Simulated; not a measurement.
```yaml
crystal:
  lattice:
    - [6.30796, 0.00000, 0.00000]
    - [-3.15398, 5.46286, 0.00000]
    - [0.00000, 0.00000, 30.00500]
  atoms:
    - { symbol: S, position: [0.33449, 0.16566, 0.31547] }
    - { symbol: S, position: [0.33333, 0.66667, 0.31499] }
    - { symbol: S, position: [0.83434, 0.16884, 0.31547] }
    - { symbol: S, position: [0.83116, 0.66551, 0.31547] }
    - { symbol: Mo, position: [0.16887, 0.33456, 0.36713] }
    - { symbol: Mo, position: [0.16569, 0.83113, 0.36713] }
    - { symbol: Mo, position: [0.66667, 0.33333, 0.36829] }
    - { symbol: Mo, position: [0.66544, 0.83431, 0.36713] }
    - { symbol: S, position: [0.32793, 0.16008, 0.42025] }
    - { symbol: S, position: [0.33333, 0.66667, 0.42238] }
    - { symbol: S, position: [0.83992, 0.16785, 0.42025] }
    - { symbol: S, position: [0.83215, 0.67207, 0.42025] }
    - { symbol: Co, position: [0.38091, 0.47899, 0.49246], spin: 1.7 }
    - { symbol: Co, position: [0.52101, 0.90192, 0.49246], spin: 1.7 }
    - { symbol: Co, position: [0.66667, 0.33333, 0.49477], spin: 1.7 }
    - { symbol: Co, position: [0.81433, 0.75676, 0.49140], spin: 1.7 }
    - { symbol: Co, position: [0.94244, 0.18567, 0.49140], spin: 1.7 }
    - { symbol: Co, position: [0.09808, 0.61909, 0.49246], spin: 1.7 }
    - { symbol: Co, position: [0.24324, 0.05756, 0.49140], spin: 1.7 }
    - { symbol: Co, position: [0.42748, 0.28609, 0.55927], spin: 1.7 }
    - { symbol: Co, position: [0.57282, 0.71456, 0.55832], spin: 1.7 }
    - { symbol: Co, position: [0.71391, 0.14139, 0.55927], spin: 1.7 }
    - { symbol: Co, position: [0.85861, 0.57252, 0.55927], spin: 1.7 }
    - { symbol: Co, position: [0.00000, 0.00000, 0.55818], spin: 1.7 }
    - { symbol: Co, position: [0.14174, 0.42718, 0.55832], spin: 1.7 }
    - { symbol: Co, position: [0.28544, 0.85826, 0.55832], spin: 1.7 }
    - { symbol: Co, position: [0.38095, 0.47619, 0.62797], spin: 1.7 }
    - { symbol: Co, position: [0.52381, 0.90476, 0.62797], spin: 1.7 }
    - { symbol: Co, position: [0.66667, 0.33333, 0.62829], spin: 1.7 }
    - { symbol: Co, position: [0.80952, 0.76190, 0.62826], spin: 1.7 }
    - { symbol: Co, position: [0.95238, 0.19048, 0.62826], spin: 1.7 }
    - { symbol: Co, position: [0.09524, 0.61905, 0.62797], spin: 1.7 }
    - { symbol: Co, position: [0.23810, 0.04762, 0.62826], spin: 1.7 }
    - { symbol: Co, position: [0.42857, 0.28571, 0.69484], spin: 1.7 }
    - { symbol: Co, position: [0.57143, 0.71429, 0.69477], spin: 1.7 }
    - { symbol: Co, position: [0.71429, 0.14286, 0.69484], spin: 1.7 }
    - { symbol: Co, position: [0.85714, 0.57143, 0.69484], spin: 1.7 }
    - { symbol: Co, position: [0.00000, 0.00000, 0.69483], spin: 1.7 }
    - { symbol: Co, position: [0.14286, 0.42857, 0.69477], spin: 1.7 }
    - { symbol: Co, position: [0.28571, 0.85714, 0.69477], spin: 1.7 }
```

The numbers are results of PBE+D3(BJ) (plane waves to 420 eV, PAW), not measurements. No spin–orbit coupling. Its k-point mesh 6×6×1, Fermi–Dirac width 0.05 eV. A dipole correction is on.

### Question
Name the layers and their stacking, and give its binding and band alignment.

### Answer
Co-slab (√7×√7) on MoS2 (2×2), started at parallel, shifted by (1/3,2/3) (MoS2 trigonal-prismatic (1H); layers strained to one cell; started ferromagnetic); the local minimum reached from a spacing of 2.9 Å, and another start can end elsewhere.
- step of the vacuum level across the stack (top less bottom): +0.33 eV
- in-plane strain of Co-slab against the same thin slab relaxed alone: -2.5 %
- interaction energy of the frozen layers: -108.0 meV/Å²
- interaction energy without the D3 term at this geometry: -31.5 meV/Å²
- work functions of the lower and upper faces: 4.82 and 5.15 eV
- estimate of the barrier from a rigid shift of the sheet's edges: withheld, since binding this strong or this close can mix the sheet's bands with the metal's
- work function of the free Co-slab face: 5.12 eV
- electron barrier by the Schottky–Mott rule, from the layers frozen as in the stack: 1.02 eV
